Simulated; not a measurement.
Adsorption energy and surface dipole of O on the 1x1 (110) surface of zinc-blende GaAs (cut with top plane As + Ga), one in a 2x1 cell, started at the site 'bridge As-Ga (span 5.0 Å)', worked from the runs' numbers; total energies count from the potentials' own zero.

Computed with RPBE, at the PBE geometry (plane waves to 420 eV, PAW).

Slab: 21 atoms, 8.6 Å thick at the start under the adsorbate (thin: gaps and levels are the slab's own); k 3x4x1, smearing 0.01 eV, dipole-corrected; single point; no symmetry held, on the structure that PBE left; spin-polarised, no spin-orbit, no U, no dispersion correction. The starting moment vanished. At the end it is bonded to As. In PBE it is, or lies within 0.03 eV of, the lowest of the starts that converged; the order may differ at this level.

```
quantity                                                            value
----------------------------------------------------------  -------------
slab with the adsorbate                                     -87077.893 eV
clean slab, same cell and mesh                              -86510.509 eV
reference, ½ O2(g)                                            -566.945 eV
area of the cell                                                 46.69 Å²
change of the step from the bottom to the top vacuum level       1.078 eV
```

**Question.** What is the adsorption energy against this reference?

**Answer.** E(slab + adsorbate) − E(slab) − E(reference) = -0.44 eV, so in this state the adsorbate is more stable than in the reference, at a coverage of 2.14 a nm².

**Question.** What dipole does adsorption add to the slab along the outward normal (Helmholtz relation, ε₀ = 0.005526 e/(V·Å))?

**Answer.** p = −ε₀·A·ΔV = -0.278 e·Å = -1.34 D; its negative end points to the vacuum, which raises the vacuum level.
